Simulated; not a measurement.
Structures of equal composition on the (111)A surface of zinc-blende InP (In plane on top): 2x2 P adatom at H3; 2x2 P adatom at T1; 2x2 P adatom at T4. The slabs share one bottom face, and each structure is named by its start. These are constructed structures in small cells; real faces may alloy, dewet or reconstruct in larger ones, and not all known structures of the face are among them. Slabs of about 14 Å with all that they carry, Fermi-Dirac smearing of 0.025 eV. Bottom of the slabs: H caps. Relaxed from the named starts with such symmetry as they have, on meshes of like density; energies extrapolated to zero smearing; no spin-orbit coupling, no U. Spin-polarised runs, if any, are marked in brackets, and their order is one that fits the cell; the others ran without spin. Where a second, spin-polarised start was run, the lower counts.

Host crystal: zinc-blende InP, with a band gap (PBE, scalar-relativistic without spin-orbit coupling).

All values below come from PBE (plane waves to 420 eV, PAW).

Rank these by energy per 1x1 cell (lowest first), as PBE gives it.

2x2 P adatom at H3 (0.000 eV, gap 0.35 eV on the mesh), 2x2 P adatom at T1 (0.047 eV (2 In–P bonds formed), gap 0.29 eV on the mesh), 2x2 P adatom at T4 (0.124 eV, gap 0.51 eV on the mesh)
